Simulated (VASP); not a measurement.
**Mg3Sb2: transverse stress against strain**

Mg3Sb2 (a-la2o3, P-3m1, 25.833 Å³/atom and stress up to 0.05 GPa in the relaxed cell, c along z) under a strain ε along c (axis z), the other axes held. PBEsol in VASP (plane waves, PAW), 480 eV, 8×8×4 Γ-centred mesh, Gaussian smearing 0.05 eV; ions are relaxed, or left where forces stay under 0.02 eV/Å, within the symmetry of each cell. Stress is positive for a compressed cell.

Here s stands for strain and y for stress xx.

```
strain (%)  stress xx (GPa)
----------  ---------------
-1.50                  0.32
-1.00                  0.19
-0.50                  0.06
0.00                  -0.05
0.50                  -0.17
1.00                  -0.28
1.50                  -0.40
3.00                      ?
```

### Question
Fit y against s with a straight line, and predict the withheld value at s = 3.00.

### Answer
Means: s 0, y -0.047. About the means, the sum of products is -1.6650 and the sum of squares of s is 7.0000; the slope is their ratio. Least squares gives y = -0.047 - 0.2379·s. Residuals (row less fit): 0.010, -0.001, -0.012, -0.003, -0.004, 0.005, 0.004; standard error 0.008 (degrees of freedom: 5). The slope gives the elastic constant C13 = 23.8 ± 0.3 GPa (± standard error of the fit, which holds the terms cut off). At the withheld row, y = -0.047 - 0.2379 × 3.0 = -0.761 GPa. The calculation gives -0.68 GPa, 0.081 GPa above the prediction (8.1 % of the range of y with the withheld value included). The row lies outside the fitted rows, so this is an extrapolation. From the scatter of the fitted rows alone, a prediction at this place has a standard error of 0.012 GPa, so the miss is 6.8 times that.

A polynomial of degree 2 through the 12 other runs of the series gives -0.67 there, so most of the miss is curvature that the fit leaves out. Spin-orbit coupling is left out, which can shift these values for the heavy elements here. Rows are the converged runs of the series near zero and its far end, less any whose ions stayed unrelaxed beside relaxed ones; series whose fitted rows scatter by over a few per cent of the range, as at a crossing or softening among them, aren't shown in this form. Most that stay on the fit to the last digits aren't either.
